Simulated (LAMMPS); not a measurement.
Consider a symmetric tilt boundary about [001] in Ni (fcc), boundary plane (13 6 0) of one grain on (13 -6 0) of the other (0 K).

Level of theory: classical force field (static), pair style eam, the elements' _smf7.eam files (smf7) (LAMMPS).

Starting crystal:

```cif
data_Ni4
_chemical_formula_sum 'Ni4'
_space_group_name_H-M_alt 'Fm-3m'
_space_group_IT_number 225
_space_group_name_Hall '-F 4 2 3'
_cell_length_a 3.52000
_cell_length_b 3.52000
_cell_length_c 3.52000
_cell_angle_alpha 90.000
_cell_angle_beta 90.000
_cell_angle_gamma 90.000
loop_
_atom_site_label
_atom_site_type_symbol
_atom_site_symmetry_multiplicity
_atom_site_Wyckoff_symbol
_atom_site_fract_x
_atom_site_fract_y
_atom_site_fract_z
_atom_site_occupancy
Ni1 Ni 4 a 0.00000 0.00000 0.00000 1
```

Problem. Predict the excess volume, the boundary energy (lowest found), the largest excess energy of an atom.

Solution. excess volume: 0.38 Å; boundary energy (lowest found): 1.54 J/m²; largest excess energy of an atom: 0.46 eV.
